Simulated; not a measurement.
A self-consistent single point of Sn (R-3m, 2 atoms in the cell) with the unnamed code.

Method of the run: PBE (plane waves, PAW; the unnamed code).

```yaml
crystal:
  lattice:
    - [0.00000, 3.25423, 3.25423]
    - [3.25423, 0.00000, 3.25423]
    - [3.25423, 3.25423, 0.00000]
  atoms:
    - { symbol: Sn, position: [0.00443, 0.00443, 0.00443] }
    - { symbol: Sn, position: [0.25000, 0.25000, 0.25000] }
```

Reference input (self-consistent single point, DFT, PBE, plane waves, default PAW files): basis.ecutwfc = 420 eV; kpoints.mp_grid.grid = 7 7 7; hamiltonian.xc = pbe; hamiltonian.pseudopotentials = {kind: paw} (the program's default PAW files); scf.occupations.method = fermi_dirac; scf.occupations.width = 0.02 eV. This run's input differs from it in these lines:

Unnamed-code input:
```diff
@@ -11,3 +11,3 @@
 kpoints:
-  mp_grid: { grid: [7, 7, 7] }
+  mp_grid: { grid: [12, 12, 12] }
 hamiltonian:
@@ -16,3 +16,3 @@
 scf:
-  occupations: { method: fermi_dirac, width: 0.02 }
+  occupations: { method: methfessel_paxton, width: 0.2 }
 output:
```

The program printed (abridged):

```
SCF iter   1: F=—  HF=-12048.376497 eV  |F-HF|=—  |Δ(HF+E_count)|=         —  Δρ=7.30e-4  dr2=5.41e-4  ethr=1.77e-3  ⟨swp⟩=5.3  Hψ=16750  notcnv=0
all-band conjugate gradients solve this SCF's bands
preconditioner: auto → Kerker (q_TF=auto, 2.348 Å⁻¹)
SCF iter   2: F=—  HF=-12048.375439 eV  |F-HF|=—  |Δ(HF+E_count)|=   1.06e-3  S|Δr|=    0.00e0  Δρ=5.53e-4  dr2=4.67e-4  ethr=1.93e-6  ⟨swp⟩=2.0  Hψ=7566  notcnv=0
   [... lines left out ...]
SCF iter   5: F=—  HF=-12048.375684 eV  |F-HF|=—  |Δ(HF+E_count)|=   3.02e-5  S|Δr|=    0.00e0  Δρ=1.32e-4  dr2=8.69e-6  ethr=1.49e-7  ⟨swp⟩=2.0  Hψ=4172  notcnv=0
SCF iter   6: F=—  HF=-12048.375682 eV  |F-HF|=—  |Δ(HF+E_count)|=   2.55e-6  S|Δr|=    0.00e0  Δρ=2.89e-5  dr2=4.79e-7  ethr=3.10e-8  ⟨swp⟩=2.0  Hψ=5945  notcnv=0
SCF iter   7: F=-12048.375681 eV  HF=-12048.375681 eV  |F-HF|=1.23e-8  |Δ(HF+E_count)|=   1.15e-7  S|Δr|=    0.00e0  Δρ=6.26e-6  dr2=2.49e-8  ethr=3.57e-10  ⟨swp⟩=4.3  Hψ=15576  notcnv=0
SCF 1 converged in 7 iterations: F = -12048.375681 eV  dr2 = 2.49e-8
Stability not checked (fill_not_monotonic)
Free energy (F): -12048.375681 eV
Internal energy: -12048.375495 eV  (E = F + TS)
E sigma→0 (E₀):  -12048.375635 eV
Entropy (-TS):   -0.000187 eV (-0.093 meV/atom)
Fermi energy:    7.747435 eV
--- Forces (eV/Å), atoms counted from 1 ---
  atom   1  Sn    -0.24172310    -0.24172310    -0.24172310
  atom   2  Sn     0.24172310     0.24172310     0.24172310
--- Stress (GPa, compression-positive) ---
        2.859598       0.673890       0.673890
        0.673890       2.859598       0.673890
        0.673890       0.673890       2.859598
  P = ⅓ Tr σ = 2.8596 GPa (28.596 kbar)
  The stress holds the Pulay correction. Without it, at fixed plane waves, as pw.x and ABINIT print it: P = 2.8319 GPa
```

The run converged in 7 iterations. Against the reference run the free energy goes down by 8.3 meV/atom, the pressure hardly changes (2.85 to 2.86 GPa) and the largest force hardly changes (0.424 to 0.419 eV/Å).

The starting cell has typed, rounded lattice constants, without a prior relaxation at this level. Its lattice was rescaled by up to half a per cent. One atom was moved a little off its site on purpose. The unnamed code's pressure includes its estimate of the finite-basis (Pulay) stress.
